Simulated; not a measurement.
Starting geometry of a relaxation of a model of amorphous Si$_{24}$O$_{50}$Ti, as a machine-learned potential (CHGNet) left it. It is a model cell: composition and starting density were chosen by hand, and all elements were melted together.

```yaml
crystal:
  lattice:
    - [10.40554, 0.00000, 0.00000]
    - [0.00000, 10.40554, 0.00000]
    - [0.00000, 0.00000, 10.40554]
  atoms:
    - { symbol: Si, position: [0.01377, 0.09304, 0.31836] }
    - { symbol: Si, position: [0.28367, 0.69725, 0.07046] }
    - { symbol: Si, position: [0.59914, 0.09790, 0.92890] }
    - { symbol: Si, position: [0.28476, 0.24649, 0.64459] }
    - { symbol: Si, position: [0.98684, 0.89801, 0.72240] }
    - { symbol: Si, position: [0.60300, 0.16237, 0.42774] }
    - { symbol: Si, position: [0.48722, 0.28173, 0.76155] }
    - { symbol: Si, position: [0.84255, 0.65106, 0.71580] }
    - { symbol: Si, position: [0.73801, 0.04563, 0.66495] }
    - { symbol: Si, position: [0.48251, 0.82167, 0.90711] }
    - { symbol: Si, position: [0.77700, 0.37404, 0.74548] }
    - { symbol: Si, position: [0.06370, 0.85694, 0.18474] }
    - { symbol: Si, position: [0.59170, 0.78125, 0.63396] }
    - { symbol: Si, position: [0.36198, 0.28971, 0.37823] }
    - { symbol: Si, position: [0.03084, 0.69406, 0.52724] }
    - { symbol: Si, position: [0.91608, 0.29553, 0.98790] }
    - { symbol: Si, position: [0.54282, 0.71008, 0.15538] }
    - { symbol: Si, position: [0.76552, 0.15688, 0.17873] }
    - { symbol: Si, position: [0.09594, 0.04586, 0.95663] }
    - { symbol: Si, position: [0.12763, 0.46469, 0.08352] }
    - { symbol: Si, position: [0.15379, 0.48873, 0.38055] }
    - { symbol: Si, position: [0.55765, 0.87969, 0.38052] }
    - { symbol: Si, position: [0.23385, 0.20430, 0.14023] }
    - { symbol: Si, position: [0.01510, 0.27930, 0.56103] }
    - { symbol: O, position: [0.65095, 0.92310, 0.63622] }
    - { symbol: O, position: [0.00306, 0.17083, 0.95105] }
    - { symbol: O, position: [0.36077, 0.37333, 0.71532] }
    - { symbol: O, position: [0.87785, 0.06804, 0.24258] }
    - { symbol: O, position: [0.09135, 0.96913, 0.81775] }
    - { symbol: O, position: [0.12779, 0.24626, 0.67235] }
    - { symbol: O, position: [0.50301, 0.76352, 0.76207] }
    - { symbol: O, position: [0.88241, 0.32537, 0.63580] }
    - { symbol: O, position: [0.09417, 0.49742, 0.23479] }
    - { symbol: O, position: [0.00016, 0.42608, 0.00169] }
    - { symbol: O, position: [0.62365, 0.34586, 0.70951] }
    - { symbol: O, position: [0.35487, 0.20892, 0.24225] }
    - { symbol: O, position: [0.50227, 0.97607, 0.91759] }
    - { symbol: O, position: [0.33592, 0.78803, 0.95319] }
    - { symbol: O, position: [0.51712, 0.23301, 0.91001] }
    - { symbol: O, position: [0.89039, 0.00959, 0.66751] }
    - { symbol: O, position: [0.19026, 0.58746, 0.01104] }
    - { symbol: O, position: [0.10533, 0.18633, 0.23048] }
    - { symbol: O, position: [0.50648, 0.28643, 0.43902] }
    - { symbol: O, position: [0.99421, 0.15682, 0.46115] }
    - { symbol: O, position: [0.70160, 0.14631, 0.54914] }
    - { symbol: O, position: [0.06324, 0.39645, 0.46874] }
    - { symbol: O, position: [0.40739, 0.15347, 0.69539] }
    - { symbol: O, position: [0.89478, 0.78367, 0.78900] }
    - { symbol: O, position: [0.07681, 0.94775, 0.31514] }
    - { symbol: O, position: [0.93234, 0.77026, 0.18297] }
    - { symbol: O, position: [0.49723, 0.83458, 0.24355] }
    - { symbol: O, position: [0.40808, 0.62851, 0.14043] }
    - { symbol: O, position: [0.71492, 0.86949, 0.36055] }
    - { symbol: O, position: [0.91149, 0.70042, 0.42607] }
    - { symbol: O, position: [0.69974, 0.08988, 0.80901] }
    - { symbol: O, position: [0.30205, 0.43527, 0.36688] }
    - { symbol: O, position: [0.83884, 0.28255, 0.12312] }
    - { symbol: O, position: [0.71342, 0.68270, 0.63022] }
    - { symbol: O, position: [0.06293, 0.83127, 0.59999] }
    - { symbol: O, position: [0.04132, 0.94153, 0.05656] }
    - { symbol: O, position: [0.80785, 0.30170, 0.87862] }
    - { symbol: O, position: [0.67863, 0.09151, 0.06466] }
    - { symbol: O, position: [0.96982, 0.60110, 0.63798] }
    - { symbol: O, position: [0.67687, 0.19946, 0.29687] }
    - { symbol: O, position: [0.22940, 0.34612, 0.07507] }
    - { symbol: O, position: [0.51295, 0.78010, 0.49690] }
    - { symbol: O, position: [0.66765, 0.64192, 0.22196] }
    - { symbol: O, position: [0.58357, 0.75527, 0.00903] }
    - { symbol: O, position: [0.15370, 0.62921, 0.45377] }
    - { symbol: O, position: [0.19912, 0.77890, 0.17481] }
    - { symbol: O, position: [0.23315, 0.09836, 0.02135] }
    - { symbol: O, position: [0.52001, 0.02905, 0.41009] }
    - { symbol: O, position: [0.79659, 0.52375, 0.79256] }
    - { symbol: O, position: [0.27619, 0.22069, 0.48916] }
    - { symbol: Ti, position: [0.80473, 0.73473, 0.29503] }
```

Calculation: PBE, scalar-relativistic without spin-orbit coupling (plane waves to 420 eV, PAW). Sampling: the zone centre alone; Fermi-Dirac width 0.02 eV; no spin polarisation. The cell may change its volume and shape.

Bonds are counted up to Si-Si 2.60 Å, Si-O 1.90 Å, Si-Ti 2.78 Å, O-O 1.58 Å, O-Ti 2.49 Å, Ti-Ti 3.12 Å. Two cations that share two anions don't count as bonded, nor two that share one unless they lie closer than Si-Si 2.38 Å, Si-Ti 2.71 Å, Ti-Ti 3.04 Å.

Task: What does the relaxation do?

Result: The energy falls by 16 meV/atom in 10 steps, and the largest force component goes from 0.28 to 0.023 eV/Å. Self-consistency was reached. The volume changes by +0.8 %, to 1136.1 Å³ (the energy change holds a step of up to some meV/atom where a fresh plane-wave basis is taken at the new cell). Stress components of up to 0.1 GPa stay. Mean coordination at one set of cut-offs (metal atoms count anions alone where O, N, F or Cl are present): Si 4.00 to 4.00, O 2.00 to 2.00, Ti 4.00 to 4.00.

Task: Which 6 atoms move most, and how (Å, apart from the cell's own change and a common shift)?

Result: 
| atom | dx | dy | dz |
|---|---|---|---|
| O67 | 0.18 | 0.15 | -0.35 |
| O49 | 0.17 | 0.30 | -0.10 |
| O54 | 0.11 | -0.29 | -0.16 |
| O34 | 0.00 | -0.17 | 0.30 |
| O69 | 0.15 | -0.10 | 0.28 |
| O31 | -0.23 | -0.01 | -0.24 |
